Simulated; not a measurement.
Take InP in the zinc blende structure (space group F-43m, No. 216) as the base.

```yaml
crystal:
  lattice:
    - [0.00000, 2.97976, 2.97976]
    - [2.97976, 0.00000, 2.97976]
    - [2.97976, 2.97976, 0.00000]
  atoms:
    - { symbol: In, position: [0.00000, 0.00000, 0.00000] }
    - { symbol: P, position: [0.25000, 0.25000, 0.25000] }
```

Cartesian axes are those of the cell as printed.

Computed with plane-wave PAW DFT at the PBE level (unnamed code 420 eV), without spin-orbit coupling.

For the base:

```
Quantity                            Result
---------------------  -------------------
Band gap                           0.44 eV
Pressure                          0.00 GPa
Valence-band top at Γ  0.00, 0.00, 0.00 eV
```

One thing is altered: uniaxial strain ε_zz = −1.00 %, all other strain components held at zero, atoms relaxed at fixed cell.

Question: What happens to the band gap, pressure and valence-band top at Γ?

Answer: The band gap increases by 0.024 eV to 0.47 eV; the pressure (mean of the normal stresses, compression positive) goes from zero to 0.61 GPa; the valence-band top at Γ (three highest levels, from the VBM) goes from 0.00, 0.00, 0.00 eV to 0.00, -0.05, -0.05 eV.

No phonon test of stability was made.
